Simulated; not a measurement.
## What tensor shear ε_xy = +0.32 % does to Mg2Si

The reference is Mg$_{2}$Si (space group Fm-3m, No. 225; a = 6.3379 Å). Axes: x, y, z lie along the cube axes.

Perturbation: tensor shear ε_xy = +0.32 % (engineering shear γ = 0.0064); the atoms relax in the strained cell.

All numbers come from r2SCAN/PAW, scalar-relativistic without spin-orbit coupling. Settings: 9×9×9 k-points, 0.05 eV Fermi–Dirac smearing.

The volume per atom is still 21.22 Å³ and the space group goes from Fm-3m (No. 225) to Immm (No. 71). The shortest interatomic distance falls by 0.005 Å, from 2.744 Å to 2.739 Å and the energy is nearly the same. The pressure (mean of the normal stresses, compression positive) stays essentially unchanged (0.00 GPa against 0.01 GPa) and the band gap decreases by 0.023 eV, from 0.45 eV to 0.42 eV. The gap character is indirect, Γ → X and the smallest direct gap falls by 0.037 eV (2.48 eV → 2.45 eV). The valence-band top at Γ (three highest levels, from the VBM) changes from 0.00, 0.00, 0.00 eV to 0.00, -0.02, -0.04 eV and the valley order (the lowest conduction-band minima on the path, energy above the VBM, named in the base's zone) changes from X along ⟨100⟩ 0.45 eV; L along ⟨111⟩ 1.76 eV to X along [001] 0.42 eV; X along [100] 0.43 eV; L along [1-11] 1.72 eV; L along [111] 1.76 eV. The stress (xx, yy, zz, yz, xz, xy; compression positive) is (0.01, 0.01, 0.01, 0.00, 0.00, -0.32) GPa.

Cost of the whole job for the changed cell (relaxation, final SCF and bands): around 100 core-seconds (rough).

Whether these cells are dynamically stable was not tested. k-point labels follow each cell's own Brillouin zone.
